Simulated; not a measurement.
The slab is Si(100) 2x1 dimer surface, one row of 4 dimers, 5 layers, bottom layer H-capped and fixed, every top atom capped by H; cell 7.7 x 15.3 Å; two neighbouring H replaced by NH2; about 5 Å thick over the host's atoms, 24 atoms held; the lower dihydride is canted and the layers over it are shifted sideways by a few tenths of an Å, alike in all states. Computed with PBE-D3(BJ) (plane waves to 420 eV, PAW). k mesh 2 x 1 x 1. Some slab states were started with spin and the others were run without it. No spin-orbit coupling. No Hubbard U. Slab thickness, cell and mesh are as stated and are not converged limits. Energies are static: no zero-point or thermal part. Each state was relaxed from one prepared geometry.

End state of this step: TaCl5, bound to one N-H group, takes the H of a neighbouring group, which it binds too. Atoms near the product:

```
atom     x (Å)   y (Å)   z (Å)
------  ------  ------  ------
H(28)   -3.052  15.973   9.019
H(29)    1.137  15.975   9.020
H(60)    1.148  12.068   8.999
H(61)   -3.059  12.085   9.005
H(66)   -0.616  12.672  10.612
Ta(a0)   1.089   8.573  10.884
Cl(a1)  -0.335   7.275  12.161
Cl(a2)  -0.933  13.891  10.284
Cl(a3)   2.826  10.115  11.035
Cl(a4)   2.700   6.862  11.015
Cl(a5)  -0.413  10.375  11.313
```

Q: What energy does it take to move HCl into the gas, one a cell, with the surface relaxed behind it, and what are its closest contacts before it leaves?

A: 0.28 eV. Its closest contacts to the rest of the cell: H(66)...Cl(a5) 2.41 Å, H(66)...H(60) 2.47 Å, H(66)...H(61) 2.98 Å.

Here TaCl5 is the monomer.
